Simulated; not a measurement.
We consider NiAs-type CoSb, described by PBE (plane waves, PAW).

Numerical settings: plane-wave cutoff 520 eV, 18×18×12 k mesh (along the axes of the cell as run), Fermi–Dirac smearing 0.05 eV, no spin polarisation, scalar-relativistic PAW data made under PBE.

Equation-of-state points:

| V (Å³/atom) | E − E_lowest (meV/atom) | P (GPa) |
|---|---|---|
| 16.257 | 12.17 | 5.99 |
| 16.596 | 2.92 | 2.82 |
| 16.935 | 0.00 | 0.00 |
| 17.273 | 2.71 | -2.51 |
| 17.612 | 10.41 | -4.74 |

### Question
Estimate the bulk modulus from the pressures at 16.596 and 17.273 Å³/atom, and compare it with a fit to all energies.

### Answer
B = −V dP/dV. Between V = 16.596 and 17.273 Å³/atom, dP/dV = (-2.51 − (2.82))/(17.273 − 16.596) = -7.87 GPa per Å³/atom; at the midpoint 16.934 Å³/atom this gives B ≈ 133 GPa. The third-order Birch–Murnaghan fit gives V0 = 16.934 Å³/atom, B0 = 133 GPa, B′ = 4.9, which lies within 1 % of that estimate.

Shape and atoms are relaxed at each volume.

Spin–orbit coupling is not included.

Computed values are for the static lattice.
